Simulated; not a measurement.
## Response to strain in ZnO

The reference is ZnO in the wurtzite structure (space group P6_3mc, No. 186; a = 3.2795 Å, c = 5.2937 Å).

Strains are applied to the cell and any free atomic positions relax.

Calculations: PBE, scalar-relativistic without spin-orbit coupling.

```csv
case,electron mass,volume per atom,band gap
base,0.14 mₑ (at Γ),12.33 Å³,0.74 eV
isotropic strain +0.60 %,0.13 mₑ (at Γ),12.55 Å³,0.72 eV
isotropic strain +1.20 %,0.13 mₑ (at Γ),12.78 Å³,0.69 eV
isotropic strain +1.80 %,0.12 mₑ (at Γ),13.00 Å³,0.66 eV
isotropic strain +3.00 %,0.11 mₑ (at Γ),13.47 Å³,0.61 eV
```

Masses are band curvatures over ±0.01 Å⁻¹ around the edge. No phonon test of stability was made.
